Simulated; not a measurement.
The parent structure is Pt in the fcc (Cu type) structure (space group Fm-3m, No. 225; a = 3.972 Å; relaxed with 0.1 eV smearing). Axes: x, y, z lie along the cube axes.

Method: PBE, PAW, 420 eV (no spin-orbit coupling).

Modification: biaxial strain +2.08 %, plane normal [111], relaxed out of plane (Cartesian); in-plane vectors clamped, the third vector and the atoms free.

**Question.** What happens to the energy relative to the base and out-of-plane strain?

**Answer.** The energy increases by 12 meV/atom; the out-of-plane strain comes out as -2.27 %.

Stability against distortions was not tested. All final runs are without spin polarisation.
